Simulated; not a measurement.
SnTe, response to strain

Take SnTe in the rock salt structure (space group Fm-3m, No. 225; a = 6.4093 Å) as the base. Axes: x, y, z lie along the cube axes.

Strains are applied to the cell and any free atomic positions relax; under biaxial strain the out-of-plane vector relaxes too.

All numbers come from PBE (plane waves to 420 eV, PAW, scalar-relativistic without spin-orbit coupling).

Notes on the quantities. energy relative to the base: free energy F; pressure: mean of the normal stresses, compression positive.

```tsv
case	energy relative to the base	pressure	volume per atom
base	0 meV/atom	0.0 GPa	32.91 Å³
biaxial strain −2.08 %, plane normal [111], relaxed out of plane	+5.8 meV/atom	0.9 GPa	32.19 Å³
biaxial strain −1.67 %, plane normal [111], relaxed out of plane	+3.8 meV/atom	0.7 GPa	32.34 Å³
biaxial strain −1.25 %, plane normal [111], relaxed out of plane	+2.1 meV/atom	0.5 GPa	32.48 Å³
biaxial strain −0.83 %, plane normal [111], relaxed out of plane	+0.9 meV/atom	0.4 GPa	32.62 Å³
biaxial strain −0.42 %, plane normal [111], relaxed out of plane	+0.2 meV/atom	0.2 GPa	32.77 Å³
biaxial strain +0.83 %, plane normal [111], relaxed out of plane	+0.9 meV/atom	-0.3 GPa	33.20 Å³
biaxial strain +1.25 %, plane normal [111], relaxed out of plane	+2.0 meV/atom	-0.5 GPa	33.34 Å³
biaxial strain +1.67 %, plane normal [111], relaxed out of plane	+3.6 meV/atom	-0.7 GPa	33.49 Å³
biaxial strain +2.08 %, plane normal [111], relaxed out of plane	+5.5 meV/atom	-0.8 GPa	33.62 Å³
```

Whether these cells are dynamically stable was not tested. All final runs are without spin polarisation.

The program is a code for electronic structure.
